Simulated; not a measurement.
A computed series for Mo: pressure series

Take Mo in the bcc (W type) structure (space group Im-3m, No. 229) as the base.

```cif
data_Mo2
_chemical_formula_sum 'Mo2'
_space_group_name_H-M_alt 'Im-3m'
_space_group_IT_number 229
_space_group_name_Hall '-I 4 2 3'
_cell_length_a 3.16074
_cell_length_b 3.16074
_cell_length_c 3.16074
_cell_angle_alpha 90.000
_cell_angle_beta 90.000
_cell_angle_gamma 90.000
loop_
_atom_site_label
_atom_site_type_symbol
_atom_site_symmetry_multiplicity
_atom_site_Wyckoff_symbol
_atom_site_fract_x
_atom_site_fract_y
_atom_site_fract_z
_atom_site_occupancy
Mo1 Mo 2 a 0.00000 0.00000 0.00000 1
```
(The calculation used a cell of 1 atom; values per cell refer to that cell.)

Cell and atoms are relaxed at each pressure.

All numbers come from PBE, without spin-orbit coupling.

```
P (GPa)  V (Å³/atom)
-------  -----------
-2.01         15.913
-1.01         15.850
3.00          15.611
7.01          15.389
15.01         14.991
30.01         14.364
50.01         13.692
75.01         13.013
100.01        12.456
```

A third-order Birch–Murnaghan fit to these points gives V₀ = 15.79 Å³/atom. At 100 GPa the volume is 78.9 % of V₀.

Relaxations keep the symmetry of their start, so a distortion to a lower symmetry or another phase is not found. Real molybdenum stays bcc over this pressure range.
